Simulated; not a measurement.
Structures of equal composition on the (115) surface of silicon: 2 pairs of surface atoms bonded, no caps; unpaired: 0 pairs of surface atoms bonded, no caps. The slabs share one bottom face, and each structure is named by its start. These are constructed structures in small cells; real faces may alloy, dewet or reconstruct in larger ones, and not all known structures of the face are among them. Slabs of about 16 Å, Fermi-Dirac smearing of 0.025 eV. Bottom of the slabs: built like the top, H on every dangling bond, free. Relaxed from the named starts with such symmetry as they have, on meshes of like density; energies extrapolated to zero smearing; spin only where a row says so; no spin-orbit coupling, no U. Brackets mark spin-polarised runs, whose order is one that fits the cell. Where a second, spin-polarised start was run, the lower counts.

Level of theory: PBE (plane waves to 420 eV, PAW).

### Question
Put the candidates in order of energy per 1x1 cell, lowest first, for PBE.

### Answer
2 pairs of surface atoms bonded, no caps (0.000 eV [spin start, no net moment], gap 0.47 eV on the mesh), unpaired: 0 pairs of surface atoms bonded, no caps (0.124 eV (2 Si–Si bonds formed), gap 0.54 eV on the mesh)
